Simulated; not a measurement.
The parent structure is HfO$_{2}$ in the fluorite structure (space group Fm-3m, No. 225; a = 5.059 Å). Axes: x, y, z lie along the cube axes.

The values are results of r2SCAN, without spin-orbit coupling, earlier PAW set, not measurements.

For the base:

| Quantity | Result |
|---|---|
| Electron mass | 1.0 mₑ along k, 0.75 mₑ across (at X) |

Perturbation: uniaxial strain ε_yy = +1.30 %, all other strain components held at zero, atoms relaxed at fixed cell.

### Question
Predict the new stress and electron mass.

### Answer
The stress (xx, yy, zz, yz, xz, xy; compression positive) comes out as (-1.31, -7.57, -1.31, 0.00, 0.00, 0.00) GPa; the electron mass goes from 1.0 mₑ along k, 0.75 mₑ across (at X) to 1.1 mₑ along k, 0.77 mₑ across (at X).

Spin-orbit coupling, missing from the scalar runs, can matter with Hf. The levels and masses belong to the bands next to the band gap. Effective masses come from finite differences of ±0.01 Å⁻¹. Along k means along the line from Γ to the band edge. Stability against distortions was not tested. This is not the structure that HfO2 has at room temperature and ambient pressure.
